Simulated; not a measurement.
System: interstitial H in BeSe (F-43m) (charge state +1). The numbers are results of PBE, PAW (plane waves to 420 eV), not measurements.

Cell of 64 host sites held at the relaxed PBE lattice; the Γ point alone; Fermi-Dirac width 0.01 eV, spin-restricted; finite-size errors left in. Energies are static. The charge state is imposed; whether it is stable for some Fermi level was not computed. Sites that were not tried may lie lower.

Barriers: single points on a 2×2×2 k-point mesh shifted by half a step at the bands' geometries.

The step: a concerted move, in which H travels most; the atom moves 1.84 Å along (0.00, -0.25, -0.25) of the unit cell; the moving atom starts with neighbours Be at 1.84; Se at 1.48 Å and ends with Be at 1.84; Se at 1.48 Å.

Problem. Estimate the migration barrier of this step that PBE, PAW returns for this input.

Solution. 0.27 eV, the same both ways. At the saddle the moving atom has neighbours Be at 1.58; 2 Se at 1.81 Å. The saddle point's order was not checked, and it lies on a symmetry element of the cell, where a band can be held.
